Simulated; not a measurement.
**Formation energies alloys and ordered compounds: r2SCAN from PBE**

Each is the energy of the compound less that of its elements in their usual solids (graphite, black P, α-B, solid Br, I and Hg) or diatomic gases, per atom. Values in eV/atom. Rows that turn metallic or change their spin order or moment between the two levels are left out.

All numbers come from an electronic-structure code, plane waves with PAW, the program's default PAW set, cutoff 420 eV, 500 eV for r2SCAN. The structures are at rest with PBE; other levels are single points on them. Neutral cells; Fermi-Dirac smearing of at most 0.10 eV in the solids, energies taken to zero width. The lattices are those relaxed with PBE, so at other levels the solids can be strained, which adds to the spread. A dispersion term (D3(BJ), or D4 for r2SCAN) was computed beside these levels and is taken off wherever the name lacks it. Static lattices, no vibrational contributions. The runs are scalar-relativistic, without spin-orbit coupling. † marks rows with a model cell or a structure that isn't matched here to a measured phase.

```
system                 spin state with PBE    PBE      r2SCAN
---------------------  -------------------  -----  ----------
1. Cs3Ir (Fm-3m) †     solids without spin   0.74        0.67
2. MoW (CsCl type) †   solids without spin  -0.01  (withheld)
3. TaAl (CsCl type) †  solids without spin   0.09        0.07
4. Ti3Al (P6₃/mmc)     solids without spin  -0.28       -0.31
5. MoPt (CsCl type) †  solids without spin   0.24        0.28
6. LiBe (CsCl type) †  solids without spin   0.36        0.39
7. TaAg (P4/mmm) †     solids without spin   0.37        0.41
```

Q: Use a least-squares line through the complete rows, the r2SCAN value on the PBE value, to estimate the missing value.

A: With x = the PBE value and y = the r2SCAN value, the six complete rows give Σx = 1.52, Σy = 1.51, Σx² = 0.9582, Σxy = 0.9482. The slope is b = (nΣxy − ΣxΣy)/(nΣx² − (Σx)²) = 0.987 and the intercept a = (Σy − bΣx)/n = 0.002 eV/atom. The fitted rows themselves scatter about the line by 0.04 eV/atom (root mean square; median size 0.04), most for row 1 (-0.06). For row 2, x = -0.01 gives y = 0.002 + (0.987) × (-0.01) = -0.01 eV/atom. The run itself gives -0.01 eV/atom, so the line misses by 0.00 eV/atom.
